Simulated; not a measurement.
The reference is ZrSi₂ (space group Cmcm, No. 63; a = 3.704 Å, b = 14.792 Å, c = 3.679 Å). Axes: x, y, z lie along a, b, c of the conventional cell.

The values are results of PBE, PAW, 420 eV (no spin-orbit coupling), not measurements.

Strains are applied to the cell and any free atomic positions relax; under biaxial strain the out-of-plane vector relaxes too.

One change was made to it. Results:

```csv
quantity,base,after
energy relative to the base (free energy F),0 meV/atom,+15 meV/atom
"pressure (mean of the normal stresses, compression positive)",0.0 GPa,2.6 GPa
```

### Question
Which of these changes matches the shifts?
A) tensor shear ε_xy = +1.32 %
B) biaxial strain −2.12 %, plane normal [001], relaxed out of plane
C) uniaxial strain ε_xx = +0.83 %
D) isotropic strain +2.95 %
E) strain tensor (xx, yy, zz, yz, xz, xy) = (−2.33, +0.22, +0.47, +1.33, +0.25, −1.39) %

### Answer
E, strain tensor (xx, yy, zz, yz, xz, xy) = (−2.33, +0.22, +0.47, +1.33, +0.25, −1.39) %. For comparison, the energy relative to the base in the other runs: isotropic strain +2.95 % gives +48 meV/atom; tensor shear ε_xy = +1.32 % gives +4.0 meV/atom; uniaxial strain ε_xx = +0.83 % gives +0.8 meV/atom; biaxial strain −2.12 %, plane normal [001], relaxed out of plane gives +12 meV/atom.

Without a gap, meshes like the base's 13×13×13 leave anisotropic stresses uncertain by several tenths of a GPa, and small strain energies with them. No phonon test of stability was made. All final runs are without spin polarisation.
